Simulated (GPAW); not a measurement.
Short convergence ladders for BaGaSnH (P3m1, 4 atoms in the cell)

```yaml
crystal:
  lattice:
    - [4.63239, 0.00000, 0.00000]
    - [-2.31619, 4.01176, 0.00000]
    - [0.00000, 0.00000, 5.42507]
  atoms:
    - { symbol: Ba, position: [0.33333, 0.66667, 0.00907] }
    - { symbol: Ga, position: [0.00000, 0.00000, 0.41329] }
    - { symbol: Sn, position: [0.66667, 0.33333, 0.54075] }
    - { symbol: H, position: [0.00000, 0.00000, 0.08981] }
```

Base method: LDA (Perdew-Wang 92), GPAW PAW datasets LDA (gpaw-data 1.0.1) (plane waves; GPAW).

Base settings: mode = pw; ecut = 800 eV; xc = LDA; kpts = 3 3 2; mesh shift (steps) = 0 0 0; occupations.name = fermi-dirac; occupations.width = 0.1 eV; nbands = -4; convergence.density = 1e-05 e/electron; convergence.bands = -2.

The count of work is k-points × plane waves × bands × iterations; it is no time. 

**The k-point mesh**

Moved along: nbands, convergence.bands.

The second cell is the first with its lattice scaled by 0.98.

Only quantities that move along the ladder and can be compared are tabulated.

| kpts | free energy less the last step's (meV/atom) | energy of the compressed cell less the first (meV/atom) | pressure (GPa) | largest difference of a force vector from the last step's (eV/Å) | count of work / last |
|---|---|---|---|---|---|
| 2 2 1 | 404.63 | -25.65 | -3.59 | 0.974 | 0.040 |
| 3 3 2 | 70.59 | -23.03 | -3.38 | 0.141 | 0.16 |
| 3 3 3 | 62.64 | -26.39 | -3.82 | 0.141 | 0.15 |
| 5 5 4 | 6.95 | -26.86 | -3.92 | 0.022 | 0.37 |
| 7 7 5 | 0.81 | -27.04 | -3.95 | 0.003 | 0.64 |
| 8 8 6 | 0.00 | -26.96 | -3.95 | 0.000 | 1.0 |

Coarsest kpts that holds the energy of the compressed cell less the first within 0.2 meV/atom of the last step, with all finer ones: 5 5 4, at 0.37 of the last step's count of work; the step before is off by 0.56 meV/atom.

Coarsest kpts that holds the pressure within 0.1 GPa of the last step, with all finer ones: 5 5 4, at 0.37 of the last step's count of work; the step before is off by 0.13 GPa.

Coarsest kpts that holds the free energy within 2 meV/atom of the last step, with all finer ones: 7 7 5; the step before is off by 6.9 meV/atom.

The energy difference between the two cells stays within 1 meV/atom of the last step's from 3 3 3 on, the total only from 7 7 5 on: much of the error is common to both cells and cancels.

**The k-point mesh at a smearing width of 0.05 eV**

In this ladder: occupations.width = 0.05 eV; nbands = -8; convergence.bands = default.

The second cell is the first with its lattice scaled by 0.98.

Only quantities that move along the ladder and can be compared are tabulated.

```csv
kpts,free energy less the last step's (meV/atom),energy of the compressed cell less the first (meV/atom),pressure (GPa),largest difference of a force vector from the last step's (eV/Å),count of work / last
3 3 2,74.00,-23.55,-3.32,0.153,0.037
5 5 4,8.12,-27.01,-3.91,0.026,0.093
6 6 5,3.52,-27.30,-3.98,0.011,0.16
9 9 7,0.44,-27.08,-3.96,0.003,0.36
13 13 10,0.00,-27.01,-3.96,0.000,1.0
```

Coarsest kpts that holds the free energy within 5 meV/atom of the last step, with all finer ones: 6 6 5, at 0.16 of the last step's count of work; the step before is off by 8.1 meV/atom.

Coarsest kpts that holds the pressure within 0.1 GPa of the last step, with all finer ones: 5 5 4, at 0.093 of the last step's count of work; the step before is off by 0.64 GPa.

Coarsest kpts that holds the energy of the compressed cell less the first within 1 meV/atom of the last step, with all finer ones: 5 5 4, at 0.093 of the last step's count of work; the step before is off by 3.5 meV/atom.

The energy difference between the two cells stays within 1 meV/atom of the last step's from 5 5 4 on, the total only from 9 9 7 on: much of the error is common to both cells and cancels.

**The SCF threshold**

Moved along: convergence.energy, convergence.eigenstates, nbands, convergence.bands.

The mesh stays at the base's, so the ladder's end is converged at best in this setting alone.

Only quantities that move along the ladder and can be compared are tabulated.

```csv
convergence.density,largest difference of a force vector from the last step's (eV/Å),count of work / last
0.003 e/electron,0.034,0.12
0.0003 e/electron,0.011,0.20
3e-05 e/electron,0.000,0.32
1e-05 e/electron,0.000,0.29
1e-08 e/electron,0.000,1.0
```

Coarsest convergence.density that holds the forces within 0.02 eV/Å of the last step, with all finer ones: 0.0003 e/electron, at 0.20 of the last step's count of work; the step before is off by 0.034 eV/Å.

On the base run: the starting cell comes from a database of computed structures (which also holds hypothetical and non-ambient phases and stackings), without a prior relaxation at this level. Its lattice was rescaled by up to half a per cent. One atom was moved a little off its site on purpose. In the base run, with a pressure of about -3 GPa the cell is away from its equilibrium volume at this level. Without a gap this mesh is coarse (it stands for a supercell whose shortest vector is 11 Å).
